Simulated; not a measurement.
Results of PBE-D4 (PAW) for rock-salt TbN.

Numerical settings: plane-wave cutoff 500 eV, spin-polarised with parallel moments, scalar-relativistic PAW data made under PBE.

Computed at the level's own relaxed cell.

Question: Predict the equilibrium volume per atom and lattice parameter a.

Answer: 
- equilibrium volume per atom: 14.30 Å³/atom
- lattice parameter a: 4.854 Å

Measured, for comparison: equilibrium volume per atom 14.90 Å³/atom (temperature not stated, no zero-point or thermal correction; as tabulated in Natali et al. (2013), arXiv:1208.2410). Computed (rounded) less measured: equilibrium volume per atom -4.0 %.

Note: the magnetic order was assumed, not searched for or taken from measurement; the 4f shell is treated without U or exact exchange, so its levels and filling can be wrong.

Spin–orbit coupling is not included.

Static lattice: no zero-point or thermal effects.
